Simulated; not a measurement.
Results of PBEsol (plane waves, PAW) for TmFe2 (Fd-3m, No. 227; structure not from a measured cell).

Numerical settings: plane-wave cutoff 500 eV, 14×14×14 k mesh, Fermi–Dirac smearing 0.1 eV, ferrimagnetic start (Tm moments antiparallel to those of Fe), scalar-relativistic PAW data made under PBE.

Cell (relaxed at this level):

```yaml
crystal:
  lattice:
    - [0.00000, 3.51419, 3.51419]
    - [3.51419, 0.00000, 3.51419]
    - [3.51419, 3.51419, 0.00000]
  atoms:
    - { symbol: Tm, position: [0.25000, 0.25000, 0.25000] }
    - { symbol: Tm, position: [0.00000, 0.00000, 0.00000] }
    - { symbol: Fe, position: [0.62500, 0.62500, 0.62500] }
    - { symbol: Fe, position: [0.12500, 0.62500, 0.62500] }
    - { symbol: Fe, position: [0.62500, 0.62500, 0.12500] }
    - { symbol: Fe, position: [0.62500, 0.12500, 0.62500] }
```

Question: Give the computed magnetic moment (largest site, within a sphere).

Answer: 
magnetic moment (largest site, within a sphere): 1.58 μB in size, on Tm, antiparallel to the 1.53 μB on each Fe

The run finds no gap.

Note: the magnetic order was assumed, not searched for or taken from measurement; the relaxation could not lower the start's symmetry, so the cell can be a saddle point above a distorted one; the 4f shell is treated without U or exact exchange, so its levels and filling can be wrong.

Moments are spin moments.

Spin–orbit coupling is not included.

The computed numbers hold no vibrational or temperature effects.

Computing time: very roughly 11 core-minutes.
